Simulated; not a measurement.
zinc blende HgTe, (111) cell, strained to MgTe (held in plane at the lattice of MgTe): strain -2.12 and -2.12 % in plane, +1.57 % along the normal after relaxing.

```yaml
crystal:
  lattice:
    - [4.60327, 0.00000, 0.00000]
    - [-2.30163, 3.98654, 0.00000]
    - [0.00000, 0.00000, 11.70065]
  atoms:
    - { symbol: Hg, position: [0.00000, 0.00000, 0.00261] }
    - { symbol: Te, position: [0.00000, 0.00000, 0.24739] }
    - { symbol: Hg, position: [0.33333, 0.66667, 0.33595] }
    - { symbol: Te, position: [0.33333, 0.66667, 0.58072] }
    - { symbol: Hg, position: [0.66667, 0.33333, 0.66928] }
    - { symbol: Te, position: [0.66667, 0.33333, 0.91405] }
```

Methods: PBE (plane waves to 420 eV, PAW); PBE with spin-orbit coupling (plane waves to 420 eV, PAW); HSE06 (plane waves to 420 eV, PAW); HSE06 with spin-orbit coupling (plane waves to 420 eV, PAW). Geometries and values that name no level are of the first. Values not marked SOC have no spin–orbit coupling. Its k-point mesh 9×9×3, Fermi–Dirac width 0.01 eV. HSE06 ran on meshes of its own (6×6×2); its edges and gaps are taken over the mesh and over extra points off it, mostly where PBE has its edges.

All levels ran on one geometry.

| level | mesh | gap (eV) | valence edge over the mean potential (eV) | conduction edge (eV) |
|---|---|---|---|---|
| PBE | 9×9×3 | under 0.05 | – | – |
| HSE06 | 6×6×2 | under 0.05 | – | – |
| PBE+SOC | 9×9×3 | under 0.05 | – | – |
| HSE06+SOC | 6×6×2 | under 0.05 | – | – |
